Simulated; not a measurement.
(GaP)7/(InP)7 zinc blende (110) superlattice on GaAs (the substrate's cell is 0.1 % off cubic on its mesh, so the two in-plane strains differ), space group Pmm2.

```
CELL_PARAMETERS angstrom
      4.06417     0.00000     0.00000
      0.00000     5.74176     0.00000
      0.00000     0.00000    28.48574
ATOMIC_POSITIONS crystal
  Ga 0.00000 0.99637 0.99939
  P  0.50000 0.23126 0.00022
  Ga 0.50000 0.49174 0.06607
  P  0.00000 0.73405 0.06553
  Ga 0.00000 0.99096 0.13275
  P  0.50000 0.23487 0.13296
  Ga 0.50000 0.49066 0.19997
  P  0.00000 0.73478 0.19997
  Ga 0.00000 0.99096 0.26718
  P  0.50000 0.23487 0.26698
  Ga 0.50000 0.49174 0.33386
  P  0.00000 0.73405 0.33441
  Ga 0.00000 0.99637 0.40054
  P  0.50000 0.23126 0.39971
  In 0.50000 0.50177 0.47173
  P  0.00000 0.76930 0.47078
  In 0.00000 0.00539 0.54743
  P  0.50000 0.26856 0.54830
  In 0.50000 0.50664 0.62415
  P  0.00000 0.76879 0.62380
  In 0.00000 0.00677 0.69997
  P  0.50000 0.26840 0.69997
  In 0.50000 0.50664 0.77579
  P  0.00000 0.76879 0.77613
  In 0.00000 0.00539 0.85251
  P  0.50000 0.26856 0.85163
  In 0.50000 0.50177 0.92821
  P  0.00000 0.76930 0.92916
```

The numbers are results of PBE (plane waves to 420 eV, PAW), not measurements. Scalar-relativistic, without spin–orbit coupling; PBE gaps are too small against experiment. Its k-point mesh 6×4×1, Fermi–Dirac width 0.01 eV.

**Question.** List the levels next to the gap at Γ of this cell's own (folded) zone, from the top of the valence band (the table ends after a fixed count of bands, which can cut a degenerate set).

**Answer.** 
| band | E − E_v (eV) |
|---|---|
| v4 | -0.202 |
| v3 | -0.196 |
| v2 | -0.150 |
| v1 | 0.000 |
| c1 | 0.596 |
| c2 | 1.320 |
| c3 | 1.474 |
| c4 | 1.500 |
